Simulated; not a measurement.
Consider a periodic stack without vacuum, rock-salt ZrN (1 1 1) on 3C silicon carbide (1 1 1) (film strained to the substrate, started from cuts of the bulks and a machine-learned relaxation; slabs C6Si6 and N4Zr4, which can lie off the formulas): substrate slab C6Si6, film N4Zr4, surface cells [[0, -1], [1, -1]] and [[1, 0], [0, 1]], film strained by -4.7 and -4.7 %, outermost planes Si/C and N/Zr as cut, which need not be the usual terminations and can put a slab off its formula. Its start:

```xyz
20
Lattice="3.0971 0.0000 -0.0182 1.5486 2.6822 -0.0561 0.3627 -0.4593 26.9145" Properties=species:S:1:pos:R:3 pbc="T T T"
C      2.6453     0.0237     1.8974
C      1.1360     0.9719     4.4110
C      2.7006     1.9070     6.9205
C      2.7014     0.1499     9.4889
C      1.1501     1.0658    12.0196
C      2.6865     1.9812    14.5710
Si     2.6472     1.8038     1.2361
Si     2.6801     0.0672     3.8199
Si     1.1493     1.0020     6.3199
Si     2.6992     1.9281     8.8191
Si     2.6979     0.1615    11.3705
Si     1.1351     1.0786    13.8672
N      2.6834     1.9710    15.9975
N      2.6885     0.2062    18.7251
N      4.2578     1.1384    21.5553
N      2.7515     2.0744    24.3778
Zr     4.2376     1.0870    17.2838
Zr     2.6935     2.0137    20.1465
Zr     2.7264     0.2662    23.0066
Zr     4.3334     1.2078    25.7865
```

The start was prepared with a machine-learned potential, and the result is one local minimum, with the in-plane cell held and forces under 0.04 eV/Å; the film can end far from its bulk form.

Computed with PBE (plane waves to 420 eV, PAW). Scalar-relativistic, without spin–orbit coupling; the runs are not spin-polarised; PBE gaps are too small against experiment. Its k-point mesh 12×12×1, Fermi–Dirac width 0.05 eV.

Problem. Predict the relaxed interface.

Solution. 
- interface area = 8.3 Å²
- period = 26.49 Å
- heights between the nearest atoms of the two slabs at the two interfaces = 1.49 and 2.18 Å
- Si–Zr contacts across the interfaces within 1.22 times the sum of covalent radii = 4, mean 2.97 Å
- C–Zr contacts across the interfaces within 1.22 times the sum of covalent radii = 1, mean 2.81 Å
- C–N contacts across the interfaces within 1.22 times the sum of covalent radii = 1, mean 1.49 Å
- estimate of the barrier = withheld, since the two interfaces are unlike
- slope of the mean potential energy in the substrate = +3.8 MV/cm × e
